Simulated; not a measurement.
SrTe: response to strain

Consider SrTe in the rock salt structure (space group Fm-3m, No. 225; a = 6.719 Å). Axes: x, y, z lie along the cube axes.

Strains are applied to the cell and any free atomic positions relax; under biaxial strain the out-of-plane vector relaxes too.

Method: PBE/PAW, no spin-orbit coupling.

Notes on the quantities. energy relative to the base: free energy F.

```csv
"biaxial strain, plane normal [001], relaxed out of plane (%)",energy relative to the base (meV/atom)
0,0.0
0.5,0.5
1,?
1.5,4.2
2,7.3
2.5,11.2
3,15.7
```

Problem. Fit ΔE = Aε² + Bε³ (ε in %) to the rows shown and predict the withheld row.

Solution. Least squares on the printed values gives A = 2.00 and B = -0.083 meV/atom (largest residual 0.0 meV/atom); this predicts 1.9 meV/atom, and the run gives 1.9 meV/atom, in agreement.

Stability against distortions was not tested.
